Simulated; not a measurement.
# Worked example: self-consistent single point of Mg3CdO4 (Pm-3m, 8 atoms in the cell) in the unnamed code

Method of the run: PBEsol, PAW files made with PBE (plane waves; the unnamed code).

Input as run:

Unnamed-code input:
```yaml
crystal:
  lattice:
    - [4.446640, 0.000000, 0.000000]
    - [0.000000, 4.446640, 0.000000]
    - [0.000000, 0.000000, 4.446640]
  atoms:
    - { symbol: Mg, position: [0.000000, 0.500000, 0.500000] }
    - { symbol: Mg, position: [0.500000, 0.000000, 0.500000] }
    - { symbol: Mg, position: [0.500000, 0.500000, 0.000000] }
    - { symbol: Cd, position: [0.000000, 0.000000, 0.000000] }
    - { symbol: O, position: [0.500000, 0.000000, 0.000000] }
    - { symbol: O, position: [0.000000, 0.500000, 0.000000] }
    - { symbol: O, position: [0.000000, 0.000000, 0.500000] }
    - { symbol: O, position: [0.500000, 0.500000, 0.500000] }
basis:
  ecutwfc: 30.9 Ry
kpoints:
  mp_grid:
    grid: [6, 6, 6]
hamiltonian:
  xc: pbesol
  pseudopotentials:
    paw: { folder: ./paw }
    kind: paw
scf:
  occupations:
    method: fixed
output:
  forces: true
  eigenvalues: true
  stress: true
```

The program printed (abridged):

```
WARN dft: RAYON_NUM_THREADS=1 ignored (pool sized by the plan → 1); use --threads N
Pseudopotentials: kind: paw
Pseudopotential: Mg, paw, valence charge 10
Pseudopotential: Cd, paw, valence charge 20
Pseudopotential: O, paw, valence charge 6
Crystal: 8 atoms, lattice volume = 87.922 Å³
Basis set: ecut = 420.4159175005146 eV, 1743 PW (Γ), exchange–correlation on 60×60×60 points (8 copies of the dense FFT grid, shifted against one another)
Bands: 45, of which v1, the nominal top of the filled ones, is band 37 counted from 1 (36 counted from 0)
Symmetry: 48 space group operations
Space group: Pm-3m (ITA 221), of the structure as read, at distance tolerance 4.4e-5 Å
k-points: 20 of 216
PAW frozen core: Mg, regenerated for the run's functional, and the local potential with it
PAW frozen core: Cd, regenerated for the run's functional, and the local potential with it
PAW frozen core: O, regenerated for the run's functional, and the local potential with it
Initial density: superposition of atomic densities (chi_scale 0.1, normalization cell, long waves kept (reshape's long-wave potential 0.03 eV rms))
Initial wavefunctions: pseudopotential atomic-orbital guess
Eigensolver: davidson
Functional: x = pbesol(κ = 0.804, μ = 0.12345679012345678), c = pbesol(β = 0.046)
SCF iter   1: F=—  HF=-16172.144743 eV  |F-HF|=—  |Δ(HF+E_count)|=         —  Δρ=8.51e-2  dr2=4.09e0  ethr=3.10e-3  ⟨swp⟩=4.7  Hψ=2786  notcnv=0  defer=105
all-band conjugate gradients solve this SCF's bands
preconditioner: auto → Resta (q_TF=auto, 2.651 Å⁻¹)
SCF iter   2: F=—  HF=-16171.133103 eV  |F-HF|=—  |Δ(HF+E_count)|=    1.01e0  Δρ=3.02e-2  dr2=5.94e-1  ethr=3.10e-3  ⟨swp⟩=2.2  Hψ=1882  notcnv=0  defer=83
SCF iter   3: F=—  HF=-16171.173100 eV  |F-HF|=—  |Δ(HF+E_count)|=   4.00e-2  Δρ=1.42e-2  dr2=1.10e-1  ethr=8.02e-4  ⟨swp⟩=2.4  Hψ=1413  notcnv=0  defer=109
SCF iter   4: F=—  HF=-16171.201083 eV  |F-HF|=—  |Δ(HF+E_count)|=   2.80e-2  Δρ=3.59e-3  dr2=1.19e-2  ethr=1.49e-4  ⟨swp⟩=2.8  Hψ=1656  notcnv=0  defer=112
SCF iter   5: F=—  HF=-16171.201911 eV  |F-HF|=—  |Δ(HF+E_count)|=   8.29e-4  Δρ=1.14e-3  dr2=6.88e-4  ethr=1.60e-5  ⟨swp⟩=2.0  Hψ=1319  notcnv=0  defer=116
SCF iter   6: F=—  HF=-16171.202317 eV  |F-HF|=—  |Δ(HF+E_count)|=   4.06e-4  Δρ=6.02e-4  dr2=2.45e-4  ethr=9.29e-7  ⟨swp⟩=2.0  Hψ=1280  notcnv=0  defer=116
SCF iter   7: F=—  HF=-16171.202297 eV  |F-HF|=—  |Δ(HF+E_count)|=   2.06e-5  Δρ=1.52e-4  dr2=1.43e-5  ethr=3.31e-7  ⟨swp⟩=2.0  Hψ=1202  notcnv=0  defer=79
SCF iter   8: F=—  HF=-16171.201078 eV  |F-HF|=—  |Δ(HF+E_count)|=   1.22e-3  Δρ=3.72e-5  dr2=1.07e-6  ethr=1.94e-8  ⟨swp⟩=2.1  Hψ=1547  notcnv=0  defer=71
SCF iter   9: F=-16171.201078 eV  HF=-16171.201078 eV  |F-HF|=9.85e-9  |Δ(HF+E_count)|=   5.88e-7  Δρ=6.86e-6  dr2=3.99e-8  ethr=1.35e-10  ⟨swp⟩=9.2  Hψ=4585  notcnv=0
SCF 1 converged in 9 iterations: F = -16171.201078 eV  dr2 = 3.99e-8
SCF converged after 9 iterations
Free energy (F): -16171.201078 eV
Harris-Foulkes:  -16171.201078 eV  (|F-HF|=9.85e-9)
Internal energy: -16171.201078 eV  (E = F + TS)
E sigma→0 (E₀):  -16171.201078 eV
Fermi energy:    9.879172 eV
--- Per-component energies (eV) ---
  E_band       = -1310.032213
  E_kinetic    = 1329.347985
  E_local      = -8628.252400  (includes V_loc(G=0)·N_el)
  E_nonlocal   = 921.408803
  E_hartree    = 3296.676122
  E_xc         = -521.704843
  E_vxc        = -666.987491  (∫ρ·V_xc dr)
  E_paw        = -5528.085750  (= ΣΔE_a)
  E_vpaw       = -858.902080  (= ΣTr[D̂ρ^β])
  E_aug_tail   = 0.002601  (compensation charges beyond the density's cutoff)
  E_ewald      = -7041.253295
  E_core_change = 0.659699  (= ΣΔE_core)
  E_smearing   = -0.000000  (= −TS)
  E_closure    = -0.000000  (closes the sum)
  Σ components = -16171.201078   (vs F -16171.201078, Δ=0.00e0)
--- Forces (eV/Å), atoms counted from 1 ---
  atom   1  Mg     0.00000000    -0.00000000    -0.00000000
   [... zero for the other atoms too ...]
  max |Σ_I F_I| component: 7.00e-29 eV/Å
--- Stress (GPa, compression-positive) ---
       -5.238156      -0.000000      -0.000000
       -0.000000      -5.238156       0.000000
       -0.000000       0.000000      -5.238156
  P = ⅓ Tr σ = -5.2382 GPa (-52.382 kbar)
  The stress holds the Pulay correction. Without it, at fixed plane waves, as pw.x and ABINIT print it: P = -5.6085 GPa
--- Band table (eV; the first three rows and the last of 20) ---
  k-point 0: bands = ["-90.5918", "-64.2653", "-64.2614", "-64.2614", "-51.7347", "-51.7347", "-51.7347", "-31.2253", "-31.2253", "-31.2253", "-31.2090", "-31.2090", "-31.2090", "-31.1976", "-31.1976", "-31.1976", "-8.4040", "-7.4025", "-7.4025", [...]
  k-point 1: bands = ["-90.5918", "-64.2650", "-64.2616", "-64.2614", "-51.7347", "-51.7347", "-51.7347", "-31.2243", "-31.2243", "-31.2237", "-31.2093", "-31.2093", "-31.2092", "-31.1996", "-31.1983", "-31.1983", "-8.3242", "-7.4249", "-7.3929", [...]
  k-point 2: bands = ["-90.5918", "-64.2644", "-64.2622", "-64.2614", "-51.7348", "-51.7347", "-51.7347", "-31.2218", "-31.2218", "-31.2191", "-31.2101", "-31.2101", "-31.2096", "-31.2050", "-31.1999", "-31.1999", "-8.1136", "-7.5570", "-7.3738", [...]
  k-point 19: bands = ["-90.5918", "-64.2627", "-64.2627", "-64.2627", "-51.7348", "-51.7348", "-51.7348", "-31.2372", "-31.2249", "-31.2249", "-31.2249", "-31.1984", "-31.1984", "-31.1984", "-31.1975", "-31.1975", "-7.3979", "-7.3979", "-7.3979", [...]
```

The run converged in 9 iterations.

The starting cell comes from a database of computed structures (which also holds hypothetical and non-ambient phases and stackings), without a prior relaxation at this level. With a pressure of about -5 GPa the cell is away from its equilibrium volume at this level. The unnamed code's pressure includes its estimate of the finite-basis (Pulay) stress.
